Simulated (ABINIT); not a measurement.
**Several settings converged on GaP (R3m, 2 atoms in the cell)**

```
CELL_PARAMETERS angstrom
      0.00000     2.73318     2.73318
      2.73318     0.00000     2.73318
      2.73318     2.73318     0.00000
ATOMIC_POSITIONS crystal
  Ga 0.00528 0.00528 0.00528
  P  0.25000 0.25000 0.25000
```

Base method: PBE, PAW (JTH v2.0 PBE PAW) (plane waves; ABINIT).

Base settings: pseudos = [Ga.GGA_PBE-JTH.xml, P.GGA_PBE-JTH.xml]; ecut = 21 Ha; pawecutdg = 42 Ha; pawxcdev = 0; occopt = 3; tsmear = 0.02 eV; ngkpt = 4 4 4; nshiftk = 1; shiftk = 0 0 0; potentials = JTH v2.0 PBE PAW.

**The setting tolerance**

The mesh stays at the base's, so the ladder's end is converged at best in this setting alone.

Only quantities that move along the ladder and can be compared are tabulated.

```tsv
tolvrs	pressure (GPa)
1e-05	2.21
1e-07	2.30
1e-09	2.30
1e-12	2.30
1e-14	2.30
```

Coarsest tolvrs that holds the pressure within 0.05 GPa of the last step, with all finer ones: 1e-07; the step before is off by 0.09 GPa.

**The width of Fermi-Dirac smearing**

The mesh stays at the base's, so the ladder's end is converged at best in this setting alone.

Only quantities that move along the ladder and can be compared are tabulated.

```csv
tsmear,free energy less the last step's (meV/atom),pressure (GPa),largest difference of a force vector from the last step's (eV/Å)
1 eV,-385.34,6.01,0.118
0.5 eV,-42.63,2.92,0.050
0.2 eV,-0.70,2.32,0.005
0.1 eV,0.00,2.30,0.000
```

Widest tsmear that holds the free energy within 2 meV/atom of the last step, with all finer ones: 0.2 eV; the step before is off by 43 meV/atom.

Widest tsmear that holds the pressure within 0.5 GPa of the last step, with all finer ones: 0.2 eV; the step before is off by 0.62 GPa.

Widest tsmear that holds the forces within 0.02 eV/Å of the last step, with all finer ones: 0.2 eV; the step before is off by 0.050 eV/Å.

On the base run: the starting cell has typed, rounded lattice constants, without a prior relaxation at this level. Its lattice was rescaled by up to half a per cent. One atom was moved a little off its site on purpose.

Left out of this page: 7 runs of the series outside the window shown, repeating another row's setting, or not comparable.
